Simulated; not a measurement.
This concerns the energy of one form of BiB over another. The value is E(A) − E(B), in meV per atom.

A: BiB (wurtzite, P6₃mc), 4 atoms in the cell; this is a structure built by hand that this text hasn't matched to a measured one, k-point mesh 12×12×6 on the run's own vectors.
```yaml
crystal:
  lattice:
    - [3.88932, 0.00000, 0.00000]
    - [-1.94466, 3.36825, 0.00000]
    - [0.00000, 0.00000, 6.40793]
  atoms:
    - { symbol: B, position: [0.66667, 0.33333, 0.00001] }
    - { symbol: B, position: [0.33333, 0.66667, 0.50001] }
    - { symbol: Bi, position: [0.66667, 0.33333, 0.62519] }
    - { symbol: Bi, position: [0.33333, 0.66667, 0.12519] }
```

B: BiB (zinc blende, F-43m), 2 atoms in the cell; this is a structure built by hand that this text hasn't matched to a measured one, k-point mesh 10×10×10 on the run's own vectors.
```
CELL_PARAMETERS angstrom
      0.00000     2.76147     2.76147
      2.76147     0.00000     2.76147
      2.76147     2.76147     0.00000
ATOMIC_POSITIONS crystal
  Bi 0.25000 0.25000 0.25000
  B  0.00000 0.00000 0.00000
```

Plane-wave PAW calculations with the program, its default PAW set, cutoff 420 eV, 500 eV for r2SCAN. The structures are at rest with PBE; other levels are single points on them. HSE06 runs on coarser k-point meshes, mended by the PBE difference between the two meshes. Neutral cells; Fermi-Dirac smearing of at most 0.05 eV in the solids, energies taken to zero width. The lattices are those relaxed with PBE, so at other levels the solids can be strained, which adds to the spread. A dispersion term (D3(BJ), or D4 for r2SCAN) was computed beside these levels and is taken off wherever the name lacks it. Nuclei at rest; no vibrational terms. The runs are scalar-relativistic, without spin-orbit coupling. Both forms are free of partly filled levels with HSE06. With PBE both keep a small gap on the k-point mesh, so small that the smearing partly fills levels at its edges.

Estimate the value that HSE06 returns for this input.

8 meV/atom for A less B, so BiB (zinc blende, F-43m) (B) lies lower.

How does the value move with the functional?


```csv
Level,value (meV/atom),less HSE06
r2SCAN,10,2
```

The levels span only 2 meV/atom, too little to tell them apart.
